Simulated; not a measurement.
Structure of amorphous Ta₂₄B₈O₁₆ (periodic cell):

```xyz
48
Lattice="8.5769 0.0101 0.1666 0.0101 8.8381 -0.0489 0.1666 -0.0489 8.1815" Properties=species:S:1:pos:R:3 pbc="T T T"
Ta     3.3635     1.8839     5.1622
Ta     7.2137     8.1988     1.2406
Ta     5.9293     5.6394     2.1286
Ta     2.9201     4.5367     2.3229
Ta     2.5515     2.9239     7.8989
Ta     0.3884     4.9262     0.5243
Ta     6.6919     0.6217     6.8671
Ta     6.1314     1.6725     3.2815
Ta     3.6193     1.8309     2.0886
Ta     0.7891     7.5877     3.1375
Ta     5.4282     3.1178     8.2654
Ta     0.6420     1.8356     6.4059
Ta     7.0422     4.5390     5.5129
Ta     2.6639     6.6618     7.9882
Ta     7.8009     2.2290     1.0566
Ta     4.4145     7.9894     1.9053
Ta     5.3068     6.8613     6.9515
Ta     1.3870     0.5355     1.0859
Ta     3.9436     0.5066     7.6107
Ta     3.3016     7.4163     4.9115
Ta     1.8686     4.6453     5.9143
Ta     6.5154     7.8035     4.2494
Ta     0.9794     2.0601     3.6023
Ta     0.5164     7.3637     6.2072
B      1.6214     0.2400     4.9433
B      8.3377     0.3547     4.9271
B      4.4688     0.2867     3.9038
B      8.0033     0.5218     3.0964
B      2.5534     0.2610     3.3875
B      1.3066     3.0312     1.6584
B      4.9314     0.0436     5.5845
B      5.5982     1.0359     0.9919
O      8.5148     5.2840     6.8167
O      6.6210     5.5821     3.9460
O      2.8294     3.8464     4.2843
O      7.2480     2.5918     7.1644
O      7.2792     7.5381     7.4753
O      4.2802     5.9894     0.7759
O      6.1004     3.0879     4.6772
O      0.2574     3.4979     4.9923
O      6.9922     4.3147     0.9304
O      7.9035     6.3466     1.9474
O      1.4318     6.2187     4.5968
O      3.6047     5.8321     6.2773
O      1.7211     6.0336     1.6974
O      4.0524     6.1848     3.2271
O      4.8139     3.7588     2.1169
O      5.8001     4.7684     6.9234
```

All values below come from PBE, scalar-relativistic without spin-orbit coupling (plane waves to 420 eV, PAW). The usual formal charges leave 112 electrons over, and the cell is metallic: its bands overlap at the Fermi energy.

Preparation: random packing, a CHGNet melt and quench, and a DFT relaxation. O atoms were pushed apart under 1.9 Å during the dynamics, to hinder bonds among them. The hot cell started wider than the set density and was brought back towards it in steps. It is the lowest in DFT energy of 2 quenches. It is a model cell: composition and starting density were chosen by hand, and all elements were melted together. No dispersion term was used. Its density started from a set value of 13.76 and ended at 12.55 g/cm³. The simulated quench (nominally 300 K/ps over its main leg) is rapid and tends to freeze in more defects than a deposited or slowly cooled glass has. A cell of this size samples the disorder only roughly. Volume and shape were free in the relaxation. On a 2×2×2 Γ-centred mesh force components of up to 0.39 eV/Å stay, since the relaxation ran on one k-point at (1/4, 1/4, 1/4).

Cut-offs for bonds: Ta-Ta 3.12 Å, Ta-B 2.49 Å, Ta-O 2.82 Å, B-B 1.97 Å, B-O 1.80 Å, O-O 1.58 Å. Two cations that share two anions don't count as bonded, nor two that share one unless they lie closer than Ta-Ta 3.04 Å, Ta-B 2.42 Å, B-B 1.80 Å.

### Question
Give the coordination numbers, mean bond lengths and angles.

### Answer

```yaml
Mean coordination of Ta by anions: 2.62 (3 with 0, 3 with 1, 7 with 2, 4 with 3, 3 with 4, 2 with 5, 2 with 6); 139 close contacts or bonds to cations besides
Mean coordination of B by anions: 0.00 (8 with 0); 49 close contacts or bonds to cations besides
Mean coordination of O: 3.94 (1 with 2, 2 with 3, 10 with 4, 3 with 5)
Mean Ta-Ta close contact: 2.921 Å (spread 0.105 Å, 49 counted)
Mean Ta-O bond: 2.176 Å (spread 0.151 Å, 63 counted)
Mean Ta-B close contact: 2.354 Å (spread 0.078 Å, 41 counted)
Mean B-B bond: 1.829 Å (spread 0.046 Å, 4 counted)
Bond angle at Ta: mean 97.1°, spread 33.6°
Bond angle at B (close contacts to Ta included): mean 99.3°, spread 29.8°
Bond angle at O: mean 107.8°, spread 24.4°
```
